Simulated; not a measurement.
A user runs the unnamed code on a (001) slab of MnO (cut from a parent of space group no. 225; 8 atoms in the cell) and asks whether the run is sound. The aim is a self-consistent single point with DFT, PBE, plane waves, PAW files.

Cell that was meant: a = 3.1224 Å, b = 4.4158 Å, c = 20.6717 Å, α = 90.00°, β = 90.00°, γ = 135.00°.

Part of the input:

Unnamed-code input:
```yaml
    - { symbol: O, position: [0.00000000, 0.50000000, 0.66137300] }
    - { symbol: O, position: [0.00000000, 0.00000000, 0.55379100] }
basis:
  ecutwfc: 125.0
kpoints:
  mp_grid:
    grid: [5, 5, 1]
```

The program printed (abridged):

```
   [... lines left out ...]
Symmetry: 16 space group operations
Space group: P4/nmm (ITA 129), of the structure as read, at distance tolerance 5.9e-5 Å
Magnetic group: BNS 129.411 (UNI 1071), of the structure as read, at distance tolerance 5.9e-5 Å
k-points: 6 of 25
Initial density: superposition of atomic densities (neutral atoms: chi_scale 0, normalization atom)
Starting moments: Σ|m| = 16 μB on 4 of 8 sites
Initial wavefunctions: pseudopotential atomic-orbital guess
Eigensolver: davidson
Functional: x = pbe(κ = 0.804, μ = 0.2195149727645171), c = pbe(β = 0.06672455060314922)
SCF iter   1: F=—  HF=-17541.627930 eV  |F-HF|=—  |Δ(HF+E_count)|=         —  Δρ=3.64e-1 (↑3.64e-1 ↓1.48e-1)  dr2=2.77e2  dr2_m=3.31e1  M=7.833 μB ∫|m|=8.169 μB  β_m=0.30  ethr=3.10e-3  ⟨swp⟩=6.0  Hψ=2819  notcnv=0
Mixer restart at iter 1: flushing history
all-band conjugate gradients solve this SCF's bands
preconditioner: auto → LDOS
   [... lines left out ...]
SCF iter  39: F=-17364.366134 eV  HF=-17364.366134 eV  |F-HF|=9.71e-10  |Δ(HF+E_count)|=   5.29e-8  S|Δr|=    0.00e0  Δρ=1.19e-6 (↑7.94e-7 ↓1.19e-6)  dr2=2.32e-9  dr2_m=1.23e-9  M=0.518 μB ∫|m|=0.558 μB  β_m=0.91  ethr=1.00e-12  ⟨swp⟩=4.1  Hψ=1958  notcnv=0
SCF iter  40: F=-17364.366134 eV  HF=-17364.366134 eV  |F-HF|=1.02e-10  |Δ(HF+E_count)|=  8.91e-10  S|Δr|=    0.00e0  Δρ=3.68e-7 (↑1.81e-7 ↓3.68e-7)  dr2=2.37e-10  dr2_m=1.18e-10  M=0.518 μB ∫|m|=0.558 μB  ethr=1.00e-12  ⟨swp⟩=3.2  Hψ=1403  notcnv=0
SCF 1 converged in 40 iterations: F = -17364.366134 eV  dr2 = 2.37e-10
   [... lines left out ...]
WARN: the starting moments were not kept: the SCF closed with an absolute magnetisation of 5.5e-1 μB, where they sum to 16 μB in size (4 sites) …
Absolute magnetization: 0.5577 μB (∫|ρ↑−ρ↓|, with the PAW one-centre terms)
Free energy (F): -17364.366134 eV
Fermi energy:    1.357151 eV
   [... lines left out ...]
  atom   8  O      0.00000000     0.00000000    -0.69847773
--- Stress (GPa, compression-positive) ---
       62.093485       0.000000       0.000000
        0.000000      62.093485       0.000000
        0.000000       0.000000      78.004902
  P = ⅓ Tr σ = 67.3973 GPa (673.973 kbar)
  The stress holds the Pulay correction. Without it, at fixed plane waves, as pw.x and ABINIT print it: P = -897.7550 GPa
```

Is this run sound? If not, what is wrong?

The run is not sound. The fault is a basis or grid far too coarse for these potentials. Far below the cutoff that the potentials were made for, the basis cannot represent the orbitals near the nuclei, and energies, forces and above all the stress go wrong. To fix it, restore the cutoff that the potentials need and check convergence. The run converged in 40 iterations without an error; against the sound input the free energy goes up by 62.5 eV/atom, the largest force goes from 0.190 to 9.771 eV/Å and the size of the net moment goes from 2.42 to 0.06 μB/atom.

An input that runs soundly differs in these lines (not the only fix; some lines may just follow from the change or write a value another way):
```diff
-  ecutwfc: 125.0
+  ecutwfc: 420.0
```

With that input, the run converged in 17 iterations: free energy E − TS (on the zero of these files) -17864.1152 eV; Fermi level (on the code's own zero) 4.11 eV; pressure averaged over the cell with its vacuum -1.59 GPa; largest force (vector length) 0.190 eV/Å; size of the cell's spin moment 19.34 μB (DFT, PBE, plane waves, PAW files).

On the sound input: the starting cell comes from a database of computed structures (which also holds hypothetical and non-ambient phases and stackings), without a prior relaxation at this level. The slab is cut from that crystal, and its faces are unrelaxed. Its lattice was rescaled in the plane by a random factor within 2.5 % of one. The magnetic order is the one reached from the typed start; others were not searched systematically. The program warned that, by what it read of turns of the moments, another magnetic order lies lower. Without a gap this mesh is coarse (it stands for a supercell whose shortest in-plane vector is 16 Å).

These are the values that this program gave, and no reference: magnetic slabs can end in a higher state.
